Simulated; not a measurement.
The reference is SnSe₂ in the CdI2 type structure (space group P-3m1, No. 164; a = 3.7935 Å, c = 5.7425 Å; layered, stacked along the Cartesian z axis). Axes: x lies along a and z along c of the hexagonal cell.

It is then changed as follows: compressive biaxial strain of 4.57 % in the plane normal to [001], as in epitaxy on a mismatched substrate; the out-of-plane cell vector and the atoms relax.

Levels (PAW, earlier PAW set): PBEsol-D3(BJ) (420 eV, no SOC); PBEsol+SOC (420 eV, noncollinear with spin-orbit coupling).

The geometry is relaxed with PBEsol-D3(BJ).

| Quantity | Result |
|---|---|
| PBEsol-D3(BJ) band gap | 0.13 eV |
| PBEsol-D3(BJ) gap character | indirect, k = (0, 0.100, 0.167) in the run's primitive reciprocal basis → k = (0, 0.400, -1/3) in the run's primitive reciprocal basis |
| PBEsol-D3(BJ) width of the top valence band | 2.68 eV |

With PBEsol+SOC at the same geometry, the band gap falls by 0.08 eV, from 0.13 eV to 0.05 eV; the gap character becomes indirect, A → k = (0, 0.400, -1/3) in the run's primitive reciprocal basis (PBEsol-D3(BJ): indirect, k = (0, 0.100, 0.167) in the run's primitive reciprocal basis → k = (0, 0.400, -1/3) in the run's primitive reciprocal basis); the width of the top valence band grows by 0.07 eV to 2.75 eV; the hole mass comes out as 1.9 mₑ along k, 0.20 mₑ across (at A).

Single points use the geometry relaxed with PBEsol-D3(BJ). The band edges were sought on a Γ-centred 10 × 10 × 6 mesh and along symmetry lines. Extrema between these points can be missed, so the true gaps at these levels can be smaller or closed, and the spin-orbit shifts and the move of the valence band edge are approximate. Masses are band curvatures over ±0.01 Å⁻¹ around the edge. Along k means along the line from Γ to the band edge. Whether these cells are dynamically stable was not tested. The runs without spin-orbit coupling are not spin-polarised. The zero or small gap of SnSe2 can change with the level of theory.
